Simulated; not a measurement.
System: β-phase GaSe (model structure). Method: r²SCAN-D4 (plane waves, PAW).

Rigid layers of the crystal as relaxed at this level are moved apart or together:

| run | k mesh | layer repeat (Å) | energy against free layers (meV/Å²) | gap on the mesh (eV) |
|---|---|---|---|---|
| 1 | 12×12×4 | 7.675 | -11.01 | 1.056 |
| 2 | 12×12×4 | 7.825 | -13.31 | 1.245 |
| 3 | 12×12×2 | 7.975 | -14.32 | 1.417 |
| 4 | 12×12×2 | 8.175 | -14.42 | 1.574 |
| 5 | 12×12×2 | 8.475 | -13.14 | 1.784 |
| 6 | 12×12×2 | 8.975 | -9.96 | 2.046 |
| 7 | 12×12×2 | 9.975 | -5.04 | 2.345 |
| 8 | 12×12×2 | 11.975 | -1.48 | 2.521 |

The lowest energy of these points lies at a layer repeat of 8.17 Å.

Spin–orbit coupling is not included.

A model structure was made by putting elements into a prototype or built by hand; here it ended with the formula and space group of a phase in our tables.
